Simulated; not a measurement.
The reference is AlN in the wurtzite structure (space group P6_3mc, No. 186; a = 3.130 Å, c = 5.017 Å). Axes: x lies along a and z along c of the hexagonal cell.

Calculations: Kohn–Sham DFT with the PBE functional, run with PAW and 420 eV plane waves, scalar-relativistic without spin-orbit coupling, earlier PAW set.

Strains are applied to the cell and any free atomic positions relax; under biaxial strain the out-of-plane vector relaxes too; under stress the whole cell relaxes.

One change was made to it. Results:

```csv
quantity,base,after
"valence-band top at Γ (three highest levels, from the VBM)","0.00, -0.20, -0.20 eV","0.00, -0.10, -0.29 eV"
shortest interatomic distance,1.902 Å,1.888 Å
```

Q: Which change produced these results?
A) biaxial strain −0.22 %, plane normal [001], relaxed out of plane
B) strain tensor (xx, yy, zz, yz, xz, xy) = (+0.02, −3.68, −0.79, −0.69, +0.67, +1.06) %
C) uniaxial stress, 5 GPa tension along z
D) strain tensor (xx, yy, zz, yz, xz, xy) = (+1.19, +2.48, +0.63, −0.17, +1.28, −0.79) %
E) strain tensor (xx, yy, zz, yz, xz, xy) = (−0.13, −1.53, +0.93, −0.17, +0.49, +1.88) %

A: E, strain tensor (xx, yy, zz, yz, xz, xy) = (−0.13, −1.53, +0.93, −0.17, +0.49, +1.88) %. For comparison, the valence-band top at Γ in the other runs: strain tensor (xx, yy, zz, yz, xz, xy) = (+0.02, −3.68, −0.79, −0.69, +0.67, +1.06) % gives 0.00, -0.10, -0.33 eV; uniaxial stress, 5 GPa tension along z gives 0.00, -0.05, -0.05 eV; biaxial strain −0.22 %, plane normal [001], relaxed out of plane gives 0.00, -0.18, -0.18 eV; strain tensor (xx, yy, zz, yz, xz, xy) = (+1.19, +2.48, +0.63, −0.17, +1.28, −0.79) % gives 0.00, -0.25, -0.36 eV.

The levels and masses belong to the bands next to the band gap. Stability under load was not tested beyond the relaxation.
